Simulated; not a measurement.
Mg on a cation site across 6 hosts. The numbers are results of PBE, PAW (plane waves to 420 eV), not measurements. Charged cells are image-corrected; levels hold to tenths of an eV at best (quartz's are less sure, as its potential alignment is doubtful and the strain around Mg reaches the edge of the cell), spin–orbit coupling is left out, only levels at least 0.1 eV inside the gap count (those within 0.2 eV of an edge may still be shallow), and each defect is the lowest state found from one or two starting moments.

| host | site at the start | sites, k-points | gap (eV) | localised charge states | levels above the VBM (eV) |
|---|---|---|---|---|---|
| 4H silicon carbide | the Si(k) site | 96, 2×2×2 shifted | 2.23 | 0, −1, −2 | (0/−1) 0.30; (−1/−2) 0.91 |
| alpha quartz | the Si site | 72, 2×2×2 Γ-centred | 5.68 | 0, −1, −2 | (0/−1) 0.92; (−1/−2) 2.19 |
| metastable zinc-blende GaN | the Ga site | 64, 2×2×2 shifted | 1.54 | −1 | none; −1 throughout |
| wurtzite GaN | the Ga site | 96, 2×2×2 shifted | 1.71 | −1 | none; −1 throughout |
| ferroelectric LiNbO3 | the Li site | 120, 2×2×2 Γ-centred | 3.53 | +1 | none; +1 throughout |
| rock-salt CaO | the Ca site | 64, 2×2×2 shifted | 3.66 | 0 | none; 0 throughout |

The lowest level as a share of the gap: 4H silicon carbide: 0.30 / 2.23 = 0.13; alpha quartz: 0.92 / 5.68 = 0.16. No level at least 0.1 eV inside the gap in metastable zinc-blende GaN, wurtzite GaN, ferroelectric LiNbO3, rock-salt CaO. In GaN this doesn't make Mg inactive: it is a shallow acceptor, whose level PBE puts too near the valence band to count here.
